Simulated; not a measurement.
**HfC, thickness series**

Base system: HfC in the rock salt structure (space group Fm-3m, No. 225).

```
HfC
1.0
    0.00000     2.32577     2.32577
    2.32577     0.00000     2.32577
    2.32577     2.32577     0.00000
C Hf
1 1
Direct
  0.00000   0.00000   0.00000
  0.50000   0.50000   0.50000
```

Cartesian axes are those of the cell as printed.

Free-standing slabs (2 atom(s) a layer) normal to the z axis with 15 Å of vacuum; in-plane cell held at bulk.

Level of theory: PBE (PAW, no spin-orbit coupling).

Notes on the quantities. excess energy per area of both faces: slab less bulk energy over the cell's area: twice a surface energy; uncertain by up to 0.2 J/m²; layer's space group: with vacuum.

```tsv
change	excess energy per area of both faces	thickness between the outermost nuclei	layer's space group
1 layer	–	–	P4/mmm (No. 123)
2 layers	?	2.24 Å	P4/nmm (No. 129)
3 layers	3.5 J/m²	4.63 Å	P4/mmm (No. 123)
4 layers	3.5 J/m²	6.98 Å	P4/nmm (No. 129)
5 layers	3.5 J/m²	9.31 Å	P4/mmm (No. 123)
6 layers	3.4 J/m²	11.64 Å	P4/nmm (No. 129)
7 layers	3.4 J/m²	13.97 Å	P4/mmm (No. 123)
```

### Question
Some entries are withheld; estimate them.

### Answer

- 2 layers, excess energy per area of both faces: 3.67 J/m²

Slab and bulk use different k-meshes, which limits the precision of the excess energy. Whether these cells are dynamically stable was not tested. The final runs are not spin-polarised.
